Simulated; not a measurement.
Gap of an H-capped Si nanowire along [110], 8 atoms a period besides the caps at several levels, all on one geometry.

Levels: PBE (plane waves to 420 eV, PAW); r2SCAN (plane waves to 500 eV, PAW); HSE06. Unmarked values and the geometry are of the first. Mesh 1×1×8. No spin polarisation. Periodic along z alone, with about 11 Å of vacuum beside it. An idealised model, cut from the bulk lattice. Only distortions within the start's symmetry and period were free. HSE06 ran on a 1×1×5 mesh and at PBE's edge points.

```json
[
 {"level": "PBE", "gap (eV)": "2.02"},
 {"level": "r2SCAN", "gap (eV)": "___"},
 {"level": "HSE06", "gap (eV)": "2.73"}
]
```

### Question
Fill in the missing entries.

### Answer

- r2SCAN, gap (eV): 2.26
